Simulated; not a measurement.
A relaxation of cell and atoms of KRbMnF₆ (F-43m, 9 atoms in the cell) with the program.

Level of theory: r2SCAN+U, default PAW files made with PBE (plane waves).

```
CELL_PARAMETERS angstrom
      0.00000     4.27203     4.27203
      4.27203     0.00000     4.27203
      4.27203     4.27203     0.00000
ATOMIC_POSITIONS crystal
  K  0.75000 0.75000 0.75000
  Rb 0.25000 0.25000 0.25000
  Mn 0.00000 0.00000 0.00000
  F  0.21646 0.78354 0.21646
  F  0.78354 0.21646 0.21646
  F  0.78354 0.21646 0.78354
  F  0.21646 0.78354 0.78354
  F  0.21646 0.21646 0.78354
  F  0.78354 0.78354 0.21646
```
Moments meant for the start (each program seeds them in its own way; μB, in the order of the atoms K Rb Mn F F F F F F): 0.0 0.0 4.0 0.0 0.0 0.0 0.0 0.0 0.0.

Reference input (self-consistent single point, DFT, r2SCAN+U, plane waves, default PAW files made with PBE): basis.ecutwfc = 36.7 Ry; kpoints.mp_grid.grid = 5 5 5; hamiltonian.xc = r2scan; hamiltonian.pseudopotentials = {kind: paw} (the program's default PAW files); hamiltonian.hubbard.sites = [{species: Mn, l: d, u_eff: 3.9}] eV; magnetization.spin_polarized = true; scf.occupations.method = fermi_dirac; scf.occupations.width = 0.0007 Ry. This run's input differs from it in these lines:

```diff
@@ -27,2 +27,4 @@
   occupations: { method: fermi_dirac, width: 0.0007 Ry }
+relax:
+  cell: { p_target: 5.0 GPa }
 output:
```

Output, abridged:

```
   [... SCF lines of the steps left out ...]
relax step   1: F+E_penalty+E_count = -13590.04673677 eV  Δ(F+E_penalty+E_count) = +0.000e0 eV  max|allowed force component| = 6.396e-1 eV/Å  Δτ_max = 0.0000 Å  P = -3.655 GPa  Ω = 155.932 Å³  (19 SCF iters, dr2 threshold 1.00e-7 eV, accepted)
relax step   2: F+E_penalty+E_count = -13590.11194948 eV  Δ(F+E_penalty+E_count) = -6.521e-2 eV  max|allowed force component| = 2.771e-1 eV/Å  Δτ_max = 0.0701 Å  P = +0.838 GPa  Ω = 133.941 Å³  energy of the carried Pulay correction = +1.469e-2 eV  [...]
   [... lines left out ...]
relax step   6: F+E_penalty+E_count = -13589.92287457 eV  Δ(F+E_penalty+E_count) = -1.606e-2 eV  max|allowed force component| = 1.473e-3 eV/Å  Δτ_max = 0.0019 Å  P = +5.014 GPa  Ω = 124.067 Å³  energy of the carried Pulay correction = +2.268e-2 eV  [...]
relax step   7: F+E_penalty+E_count = -13589.89440656 eV  Δ(F+E_penalty+E_count) = +2.847e-2 eV  max|allowed force component| = 6.531e-4 eV/Å  Δτ_max = 0.0000 Å  P = +5.037 GPa  Ω = 124.067 Å³  stress off target by 3.74e-2 GPa  SCF on the basis [...]
basis re-selected at this cell: Δ(F+E_penalty+E_count) = +2.847e-2 eV, ΔP = +0.023 GPa vs the last step
the relaxation is at rest under the 24 symmetry operations that the run kept from its start: a minimum is not shown …
Stability not checked (another_mixer)
Magnetization: 3.0000 μB (39.0000 up, 36.0000 down)
   [... lines left out ...]
Absolute magnetization: 3.4063 μB (∫|ρ↑−ρ↓|, with the PAW one-centre terms)
Free energy (F): -13589.894407 eV
Fermi energy:    3.936154 eV
  cell:  # Å, volume = 124.0671 Å³
Crystal: 9 atoms, lattice volume = 124.067 Å³
preconditioner: auto → Resta (q_TF=auto, 2.509 Å⁻¹)
spin=Collinear: Resta preconditioning applied to the charge; magnetization (m = ρ↑ − ρ↓) channel mixes plain (no charge-response kernel on spin).
spin-set hold released at iteration 12 (site moments contracting)
Absolute magnetization: 3.4063 μB (∫|ρ↑−ρ↓|, with the PAW one-centre terms)
Free energy (F): -13589.894407 eV
   [... lines left out ...]
    - { symbol: F, position: [0.7715737064695122, 0.22842629353048782, 0.7715737064695123] }
    - { symbol: F, position: [0.22842629353048782, 0.7715737064695122, 0.7715737064695123] }
    - { symbol: F, position: [0.2284262935304879, 0.2284262935304879, 0.7715737064695121] }
    - { symbol: F, position: [0.7715737064695122, 0.7715737064695122, 0.22842629353048782] }
```

The run converged. 

Summary of the result:
| Property | Result |
|---|---|
| Free energy E − TS (on the zero of these files) | -13589.8944 eV |
| Top of the valence band (on the code's own zero) | 1.86 eV |
| Gap on the k-point mesh | 4.15 eV |
| Pressure | 5.04 GPa |
| Size of the cell's spin moment | 3.00 μB |
| Hubbard energy | 2.384 eV |
| Final cell | a = 5.5983 Å, b = 5.5983 Å, c = 5.5983 Å, α = 60.00°, β = 60.00°, γ = 60.00° |
| Final volume per atom | 13.79 Å³ |
| SCF calculations in the whole run | 8 |

The starting cell comes from a database of computed structures (which also holds hypothetical and non-ambient phases and stackings), without a prior relaxation at this level. With one magnetic atom in the cell only a parallel order is possible. With U or open f shells several self-consistent states can exist. The relaxation keeps the symmetry of its start, so its end need not be a minimum. The program's pressure includes its estimate of the finite-basis (Pulay) stress. The cutoff lies below the one recommended for these files.

These are the values that this program gave, and no reference: magnets with a U can end in a higher state.

Cost on one core of a shared machine: roughly 4 min.

Keys are those of the program.
